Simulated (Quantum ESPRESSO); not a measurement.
Quantum ESPRESSO run on BaPbO₃ (C2/m, 10 atoms in the cell): self-consistent single point.

Method: PBEsol, GBRV 1.5 ultrasoft (PBESOL) pseudopotentials (plane waves; Quantum ESPRESSO).

```
BaPbO3
1.0
    4.26255    -4.24401     0.00000
    4.26255     4.24401     0.00000
   -4.20083     0.00000     4.27875
Ba Pb O
2 2 6
Direct
  0.74351   0.74351   0.99458
  0.25649   0.25649   0.00542
  0.50000   0.00000   0.50000
  0.00000   0.50000   0.50000
  0.18043   0.18043   0.43897
  0.81957   0.81957   0.56103
  0.71243   0.28757   0.00000
  0.28757   0.71243   0.00000
  0.70687   0.29313   0.50000
  0.29313   0.70687   0.50000
```

Reference input (self-consistent single point, DFT, PBEsol, plane waves, GBRV 1.5 ultrasoft (PBESOL) pseudopotentials): ecutwfc = 40 Ry; ecutrho = 200 Ry; occupations = smearing; smearing = gauss; degauss = 0.0073499 Ry; potentials = {Ba: ba_pbesol_v1.uspp.F.UPF, Pb: pb_pbesol_v1.uspp.F.UPF, O: o_pbesol_v1.2.uspp.F.UPF}; K_POINTS = automatic 3 3 4 0 0 0; conv_thr = 1e-10 Ry; mixing_beta = 0.5. This run's input differs from it in these lines:

```diff
@@ -12,4 +12,4 @@
     ntyp = 3
-    ecutwfc = 40
-    ecutrho = 200
+    ecutwfc = 46
+    ecutrho = 230
     occupations = 'smearing'
```

The program printed (abridged):

```
     Self-consistent Calculation

     iteration #  1     ecut=    46.00 Ry     beta= 0.50

     negative rho (up, down):  2.159E-01 0.000E+00

     total energy              =    -661.02935364 Ry
     estimated scf accuracy    <       2.37302954 Ry

     iteration #  2     ecut=    46.00 Ry     beta= 0.50

     negative rho (up, down):  2.142E-01 0.000E+00

     total energy              =    -661.77878818 Ry
     estimated scf accuracy    <       0.87582581 Ry

     iteration #  3     ecut=    46.00 Ry     beta= 0.50

     negative rho (up, down):  2.103E-01 0.000E+00

     total energy              =    -661.90559067 Ry
     estimated scf accuracy    <       0.02126217 Ry

   [... 9 blocks of this kind left out ...]

     iteration # 13     ecut=    46.00 Ry     beta= 0.50

     negative rho (up, down):  2.096E-01 0.000E+00

     total energy              =    -661.91102044 Ry
     estimated scf accuracy    <          7.8E-10 Ry

     iteration # 14     ecut=    46.00 Ry     beta= 0.50

     negative rho (up, down):  2.096E-01 0.000E+00
     End of self-consistent calculation

     the Fermi energy is     9.4282 ev

!    total energy              =    -661.91102044 Ry
     estimated scf accuracy    <          1.7E-11 Ry
     smearing contrib. (-TS)   =      -0.00006242 Ry
     internal energy E=F+TS    =    -661.91095802 Ry

     convergence has been achieved in  14 iterations

     negative rho (up, down):  2.096E-01 0.000E+00

     Forces acting on atoms (cartesian axes, Ry/au):

     atom    1 type  1   force =     0.00085088    0.00000000    0.00088148
     atom    2 type  1   force =    -0.00085088    0.00000000   -0.00088148
     atom    3 type  2   force =     0.00000000    0.00000000    0.00000000
     atom    4 type  2   force =     0.00000000    0.00000000    0.00000000
     atom    5 type  3   force =     0.00022496    0.00000000   -0.00075203
   [... lines left out ...]
     Total force =     0.002505     Total SCF correction =     0.000001
   [... lines left out ...]

     negative rho (up, down):  2.096E-01 0.000E+00
          total   stress  (Ry/bohr**3)                   (kbar)     P=       15.45
   0.00010756   0.00000000   0.00000249           15.82        0.00        0.37
   0.00000000   0.00009473   0.00000000            0.00       13.94        0.00
   0.00000249   0.00000000   0.00011276            0.37        0.00       16.59

   JOB DONE.
```

The run converged in 14 iterations. Against the reference run the free energy drops by 1.9 meV/atom, the pressure moves little (1.62 to 1.54 GPa), the largest force stays at 0.031 eV/Å and the gap on the mesh hardly changes (0.274 to 0.275 eV). That gap is only the spacing of levels at the points of a coarse 3×3×4 mesh, which can miss a band overlap; it doesn't show an insulator, and real BaPbO₃ conducts like a metal.

The starting cell comes from a database of computed structures (which also holds hypothetical and non-ambient phases and stackings), without a prior relaxation at this level. Its lattice was rescaled by a random factor within 2.5 % of one. Spin-orbit coupling is off.

Cost on one core of a shared machine: roughly 4 min.
